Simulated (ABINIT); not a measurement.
## Quick settings and what they miss: Mg2Sn (Fm-3m, 3 atoms in the cell)

Self-consistent single point.

```
Mg2Sn
1.0
    0.00000     3.33385     3.33385
    3.33385     0.00000     3.33385
    3.33385     3.33385     0.00000
Mg Sn
2 1
Direct
  0.25000   0.25000   0.25000
  0.75000   0.75000   0.75000
  0.00000   0.00000   0.00000
```

Method of the run: PBE, norm-conserving pseudopotentials (PseudoDojo nc-sr-05 PBE standard) (plane waves; ABINIT).

Base settings: pseudos = [Mg.upf, Sn.upf]; ecut = 42 Ha; occopt = 3; tsmear = 0.1 eV; ngkpt = 7 7 7; nshiftk = 1; shiftk = 0 0 0; potentials = PseudoDojo nc-sr-05 PBE standard; nband = 23; kptopt = 1; nstep = 100; tolvrs = 1e-11.

Tight run (finer mesh or higher cutoff; not a proven limit): ecut: 42 Ha → 59 Ha; ngkpt: 7 7 7 → 10 10 10; tolvrs: 1e-11 → default; toldfe: default → 3.7e-11 Ha. It gave Fermi level (on the code's own zero) 3.52 eV; pressure 3.14 GPa.

Quick runs, as changes from the base:
- A: the base itself
- B: ecut: 42 Ha → 25 Ha; ngkpt: 7 7 7 → 6 6 6
- C: ecut: 42 Ha → 25 Ha; ngkpt: 7 7 7 → 1 1 1; shiftk: 0 0 0 → 0.5 0.5 0.5; tolvrs: 1e-11 → default; toldfe: default → 3.7e-05 Ha
- D: ecut: 42 Ha → 29 Ha; ngkpt: 7 7 7 → 8 8 8; potentials: PseudoDojo nc-sr-05 PBE standard → PseudoDojo nc-sr-04 LDA standard [LDA (PW92)]
- E: ngkpt: 7 7 7 → 4 4 4

Dashes: time of C, under 30 s.

† marks runs with another functional, U, potentials or spin treatment: their distance from the tight run is not a convergence error alone.

The count of work is k-points × plane waves × bands × iterations; it is no time. Core times come from one kind of shared machine and are given to one figure; runs under 30 s give none.

The starting cell comes from a database of computed structures (which also holds hypothetical and non-ambient phases and stackings), without a prior relaxation at this level. Its lattice was rescaled by a random factor within 2.5 % of one. In the base run, with a pressure of about 3 GPa the cell is away from its equilibrium volume at this level.

| run | pressure less tight (GPa) | count of work / tight | core time / tight (rough) |
|---|---|---|---|
| A | -0.02 | 0.26 | 0.4 |
| B | -106.22 | 0.094 | 0.1 |
| C | -103.61 | 0.0016 | – |
| D† | -33.43 | 0.19 | 0.2 |
| E | -0.02 | 0.10 | 0.1 |
